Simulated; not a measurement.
**What biaxial strain +0.63 %, plane normal [111], relaxed out of plane does to SnTe**

Consider SnTe in the rock salt structure (space group Fm-3m, No. 225; a = 6.409 Å). Axes: x, y, z lie along the cube axes.

One thing is altered: tensile biaxial strain of 0.63 % in the plane normal to [111], as in epitaxy on a mismatched substrate; the out-of-plane cell vector and the atoms relax.

Method: plane-wave PAW DFT at the PBE level (unnamed code 420 eV), scalar-relativistic without spin-orbit coupling, earlier PAW set. Γ-centred 13×13×13 mesh, Fermi–Dirac width 0.05 eV.

```csv
quantity,base,changed,shift
volume per atom,32.91 Å³,33.14 Å³,+0.23 Å³
space group,Fm-3m (No. 225),R-3m (No. 166),–
shortest interatomic distance,3.205 Å,3.212 Å,+0.007 Å
energy relative to the base (free energy F),0 meV/atom,+0.5 meV/atom,+0.5 meV/atom
"pressure (mean of the normal stresses, compression positive)",0.0 GPa,-0.3 GPa,-0.3 GPa
band gap,0.05 eV,zero,–
out-of-plane strain (rough),–,-0.57 %,–
```

Without a gap, meshes like the base's 13×13×13 leave anisotropic stresses uncertain by several tenths of a GPa, and small strain energies with them. Spin-orbit coupling, missing from the scalar runs, can matter with Te. No phonon test of stability was made. All final runs are without spin polarisation. The zero or small gap of SnTe can change with the level of theory.
